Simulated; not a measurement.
Band offsets of Ge less Si at a (001) junction, both in the diamond structure, Ge strained to the in-plane lattice of Si, plain interfaces, from a (Si)5/(Ge)7 superlattice relaxed at PBE. Every level ran on that geometry; hybrids on coarser meshes.

Methods: PBE (plane waves to 420 eV, PAW); HSE06 (plane waves to 420 eV, PAW); HSE06 with spin-orbit coupling (plane waves to 420 eV, PAW). Geometries and values that name no level are of the first. Values not marked SOC have no spin–orbit coupling; PBE gaps are too small against experiment. Its k-point mesh 8×8×1, Fermi–Dirac width 0.01 eV. HSE06 ran on meshes of its own (5×5×4, 4×4×1, 4×4×3); its edges and gaps are taken over the mesh and over extra points off it, mostly where PBE has its edges.

```json
[
 {"level": "HSE06", "valence offset (eV)": "+0.95", "conduction offset (eV)": "+0.22", "alignment": "type II"},
 {"level": "HSE06+SOC", "valence offset (eV)": "+1.03", "conduction offset (eV)": "+0.21", "alignment": "type II"}
]
```

### Question
Why is there no PBE row?

### Answer
PBE closes the gap, or all but closes it, in a layer or in the superlattice, so band counts don't tell its edges and its line-up can't be trusted.
